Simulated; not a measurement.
# Cu: biaxial strain +2.50 %, plane normal [111], relaxed out of plane

Take Cu in the fcc (Cu type) structure (space group Fm-3m, No. 225; a = 3.630 Å; relaxed with 0.1 eV smearing) as the base. Axes: x, y, z lie along the cube axes.

Now apply this change: biaxial strain +2.50 %, plane normal [111], relaxed out of plane (Cartesian); in-plane vectors clamped, the third vector and the atoms free.

Computed with PBE (plane waves to 420 eV, PAW, spin-orbit coupling left out). Γ-centred 31×31×31 mesh, Fermi–Dirac width 0.1 eV.

| quantity | base | changed | shift |
|---|---|---|---|
| volume per atom | 11.96 Å³ | 12.33 Å³ | +0.375 Å³ |
| space group | Fm-3m (No. 225) | R-3m (No. 166) | – |
| shortest interatomic distance | 2.567 Å | 2.557 Å | -0.0094 Å |
| energy relative to the base (free energy F) | 0 meV/atom | +11 meV/atom | +11 meV/atom |
| pressure (mean of the normal stresses, compression positive) | 0.0 GPa | -3.8 GPa | -3.8 GPa |
| band gap | zero | zero | – |
| out-of-plane strain | – | -1.83 % | – |
| ratio −ε⊥/ε∥ | – | 0.73 | – |
| mean in-plane stress (compression positive) | – | -5.6 GPa | – |

Final structure (turned so that z lies along the plane normal):

```xyz
1
Lattice="2.6309 0.0000 0.0000 1.3154 2.2784 0.0000 1.3154 -0.7595 2.0574" Properties=species:S:1:pos:R:3 pbc="T T T"
Cu     0.0000     0.0000     0.0000
```

No phonon test of stability was made. The final runs are not spin-polarised.

The program is a code for electronic structure.
